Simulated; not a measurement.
The size of the site moment on metal in a series of structures.

Cell A: Co (hcp, P6₃/mmc), 2 atoms in the cell, k-point mesh 30×30×16 on the run's own vectors.
```
CELL_PARAMETERS angstrom
      2.49323     0.00000     0.00000
     -1.24662     2.15920     0.00000
      0.00000     0.00000     4.03675
ATOMIC_POSITIONS crystal
  Co 0.33333 0.66667 0.75000
  Co 0.66667 0.33333 0.25000
```

Cell B: Ni (fcc, Fm-3m), 1 atom in the cell, k-point mesh 30×30×30 on the run's own vectors.
```yaml
crystal:
  lattice:
    - [0.00000, 1.76061, 1.76061]
    - [1.76061, 0.00000, 1.76061]
    - [1.76061, 1.76061, 0.00000]
  atoms:
    - { symbol: Ni, position: [0.00000, 0.00000, 0.00000] }
```

Computed with an electronic-structure code (plane waves, PAW), its PAW set soft_1, cutoff 420 eV, 500 eV for r2SCAN. The structures are at rest with PBE; other levels are single points on them. HSE06 runs on coarser k-point meshes. Some cells are metallic or hold partly filled levels, where a hybrid on a coarse mesh is less sure. Neutral cells; Fermi-Dirac smearing of at most 0.10 eV in the solids, energies taken to zero width. The lattices are those relaxed with PBE, so at other levels the solids can be strained, which adds to the spread. No search over spin orders was made beyond those shown. A dispersion term ran beside these levels; it doesn't touch the electrons. Spin density integrated in a sphere around each atom; mean over the atoms, with the range where they differ.

Question: Give the size of the site moment on metal (μB) at the level HSE06, cell by cell.

Answer: 
```csv
system,HSE06
A,2.09
B,1.02
```

With HSE06 the value of A exceeds that of B by 1.07 μB.

Question: And at the other levels?

Answer: 
```tsv
cell	PBE	r2SCAN
A	1.68	1.90
B	0.67	0.81
```

With PBE the value of A exceeds that of B by 1.01 μB. With r2SCAN the value of A exceeds that of B by 1.09 μB.

The program is an electronic-structure code.
